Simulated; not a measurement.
Take BaAg2GeS4 (space group I-42m, No. 121; a = 6.846 Å, c = 8.279 Å) as the base. Axes: x, y, z lie along a, b, c of the conventional cell.

Level of theory: PBE, PAW, cutoff 420 eV, scalar-relativistic without spin-orbit coupling.

The change: the cell is compressed by 3.00 % along z with no lateral relaxation, atoms relaxed at fixed cell.

Problem. Predict the stress tensor and what it implies for the stiffness.

Solution. Stress of the strained cell less that of the base (GPa, compression positive):
```
   1.12    0.00    0.00
   0.00    1.12    0.00
   0.00    0.00    1.48
```

Then −Δσ_ii/ε with ε = -0.0300 gives secant stiffness values (nonlinear terms included at this strain): C33 ≈ 49 GPa, C13 ≈ 37 GPa and C23 ≈ 37 GPa.

No phonon test of stability was made.
